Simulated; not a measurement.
Base system: ZnCu$_{2}$SnS$_{4}$ (space group I-4, No. 82; a = 5.414 Å, c = 10.823 Å).

Levels (PAW, earlier PAW set): r2SCAN (500 eV, spin-orbit coupling left out); HSE06 (420 eV, spin-orbit coupling left out).

Its gap is 0.47 eV with r2SCAN and 1.30 eV with HSE06.

The change: full substitution Cu → Ag, then cell and atoms are relaxed.

With r2SCAN the gap becomes 0.96 eV.

If the HSE06 correction stayed the same, what would the HSE06 gap be, and what does the HSE06 run give?

A rigid correction of +0.83 eV gives 1.79 eV. The HSE06 run gives 1.63 eV, so the correction itself changes by -0.16 eV.

Single points use the geometry relaxed with r2SCAN. Stability against distortions was not tested. Both compounds are in the kesterite structure. The final runs are not spin-polarised.
